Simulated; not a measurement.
```xyz
24
Lattice="4.3777 0.0000 0.0000 0.0000 4.3777 0.0000 0.0000 0.0000 34.2536" Properties=species:S:1:pos:R:3 pbc="T T T"
Al     0.0000     0.0000     0.0956
As     2.1889     0.0000     1.4079
Al     2.1889     2.1889     2.7193
As     0.0000     2.1889     4.0323
Al     0.0000     0.0000     5.3434
As     2.1889     0.0000     6.6550
Al     2.1889     2.1889     7.9666
As     0.0000     2.1889     9.2777
Al     0.0000     0.0000    10.5907
As     2.1889     0.0000    11.9021
Al     2.1889     2.1889    13.2144
As     0.0000     2.1889    14.5057
In     0.0000     0.0000    16.0637
As     2.1889     0.0000    17.6054
In     2.1889     2.1889    19.1493
As     0.0000     2.1889    20.6928
In     0.0000     0.0000    22.2375
As     2.1889     0.0000    23.7818
In     2.1889     2.1889    25.3262
As     0.0000     2.1889    26.8709
In     0.0000     0.0000    28.4143
As     2.1889     0.0000    29.9582
In     2.1889     2.1889    31.4999
As     0.0000     2.1889    33.0580
```

Methods: PBE (plane waves to 420 eV, PAW); HSE06 with spin-orbit coupling (plane waves to 420 eV, PAW). Geometries and values that name no level are of the first. Values not marked SOC have no spin–orbit coupling; PBE gaps are too small against experiment. Its k-point mesh 7×7×1, Fermi–Dirac width 0.01 eV. HSE06 ran on meshes of its own (4×4×1); its edges and gaps are taken over the mesh and over extra points off it, mostly where PBE has its edges.

Task: This cell holds two materials in layers. Name them, and give its gap.

Result: A (001) superlattice of 6 double layers of AlAs and 6 of InAs (both in the zinc blende type), in-plane lattice that of InAs; the cell holds Al6As12In6.
- strain of bulk AlAs held on this lattice, in plane and along the normal = +8.07 %, then -8.38 %
- PBE gap of the superlattice over the mesh and listed points off it = 0.06 eV
- HSE06+SOC gap of the superlattice over the mesh and listed points off it = 0.59 eV
